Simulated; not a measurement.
Start of a relaxation of hcp Ti (0 0 1) on wurtzite ZnO (1 1 0) (film strained to the substrate, faces as cut), prepared with a machine-learned potential:

```xyz
48
Lattice="5.6802 0.0000 -0.0236 0.0000 5.2938 -0.0679 -2.4672 -0.7519 22.7918" Properties=species:S:1:pos:R:3 pbc="T T T"
Zn     5.4041     2.0737     0.8356
Zn     2.9626    -0.5610     0.8635
O      5.0831     4.1872     0.9804
O      3.3163     1.5473     1.0152
Zn     2.3329     2.2533     2.6096
Zn     0.4004    -0.3981     2.6504
O      2.2799     4.2445     2.6254
O      0.4556     1.5940     2.6689
Zn     5.1720     2.3022     4.2396
Zn     3.2639    -0.3450     4.2768
O      5.1585     4.3063     4.2394
O      3.2772     1.6593     4.2758
Zn     2.3381     2.3370     5.9047
Zn     0.4411    -0.3101     5.9487
O      2.3398     4.3447     5.8924
O      0.4411     1.6974     5.9320
Zn    -0.4900     2.3666     7.5741
Zn     3.2955    -0.2799     7.5904
O     -0.4874     4.3734     7.5488
O      3.2926     1.7271     7.5582
Zn     2.3654     2.3932     9.2157
Zn     0.4603    -0.2537     9.2641
O      2.3546     4.3967     9.1745
O      0.4713     1.7499     9.2146
Zn    -0.4533     2.4178    10.8623
Zn     3.3004    -0.2354    10.8806
O     -0.5022     4.4075    10.8232
O      3.3497     1.7565    10.8291
Zn     2.6688     2.3496    12.6261
Zn     0.1959    -0.2867    12.6923
O      2.3108     4.4256    12.4368
O      0.5543     1.7857    12.4761
Ti     0.4713     2.1554    14.3501
Ti     3.4832     2.0519    15.0430
Ti    -0.5997     4.7221    15.0503
Ti     2.4186     4.7649    14.3131
Ti    -0.6245     3.0442    17.0608
Ti     2.0419     3.3863    16.8293
Ti     3.5992     0.4575    17.1316
Ti     0.9870     0.7314    16.7727
Ti     1.0232     2.2227    19.3762
Ti    -1.9826     2.6002    19.2170
Ti    -0.5482     5.1797    19.0534
Ti     2.1227     4.9277    19.4409
Ti    -0.2749     3.6527    21.1550
Ti     2.7230     3.6758    21.8821
Ti    -1.8924     0.9792    21.2347
Ti     0.7728     1.0479    21.9097
```

The numbers are results of PBE (plane waves to 420 eV, PAW), not measurements. Scalar-relativistic, without spin–orbit coupling; the runs are not spin-polarised. Its k-point mesh 5×5×1, Fermi–Dirac width 0.05 eV.

Held fixed: cell quantities a, b, gamma; free forces relaxed under 0.04 eV/Å.

Problem. What does it relax into, and how much energy is released?

Solution. The energy falls by 1.307 eV, and the end has space group P1.

```xyz
48
Lattice="5.6800 -0.0007 -0.0547 -0.0006 5.2920 -0.1550 -2.5912 -1.1247 22.9101" Properties=species:S:1:pos:R:3 pbc="T T T"
Zn     5.3216     2.0177     0.9056
Zn     2.8356    -0.6356     0.8924
O      4.9715     4.1351     0.9940
O      3.2213     1.5200     0.9744
Zn     2.2795     2.1993     2.5965
Zn     0.3202    -0.4517     2.7459
O      2.2063     4.1977     2.5353
O      0.3923     1.5466     2.6899
Zn     5.1049     2.2509     4.2483
Zn     3.1975    -0.3985     4.2983
O      5.0847     4.2505     4.1918
O      3.2182     1.6044     4.2408
Zn     2.2826     2.2954     5.8748
Zn     0.3796    -0.3503     6.0114
O      2.2721     4.3006     5.8133
O      0.3913     1.6546     5.9402
Zn    -0.5388     2.3475     7.5693
Zn     3.2352    -0.3018     7.5809
O     -0.5513     4.3533     7.5246
O      3.2497     1.7032     7.5202
Zn     2.3165     2.4027     9.1334
Zn     0.4025    -0.2444     9.2972
O      2.2904     4.4019     9.0922
O      0.4323     1.7584     9.2218
Zn    -0.4623     2.4586    10.8495
Zn     3.2324    -0.2049    10.8536
O     -0.5580     4.4544    10.8074
O      3.3280     1.7932    10.7582
Zn     2.6153     2.3918    12.4506
Zn     0.0871    -0.2586    12.7315
O      2.2164     4.4863    12.2969
O      0.5155     1.8536    12.4816
Ti     0.7839     1.8977    14.3348
Ti     3.6695     1.8185    14.8749
Ti    -0.6175     4.3100    15.0878
Ti     2.3127     4.4644    14.1658
Ti    -0.6386     2.5990    17.2236
Ti     2.1160     3.0394    16.8388
Ti     3.4658     0.2322    17.0031
Ti     0.9179     0.3691    16.9656
Ti     0.9275     1.7049    19.3958
Ti    -2.2146     1.8029    19.3330
Ti    -0.6103     4.7346    19.0082
Ti     2.1520     4.3150    19.3396
Ti    -0.5944     3.0020    21.1374
Ti     2.4200     2.9655    22.0429
Ti    -1.9290     0.2256    21.4512
Ti     0.8392     0.2481    22.0335
```
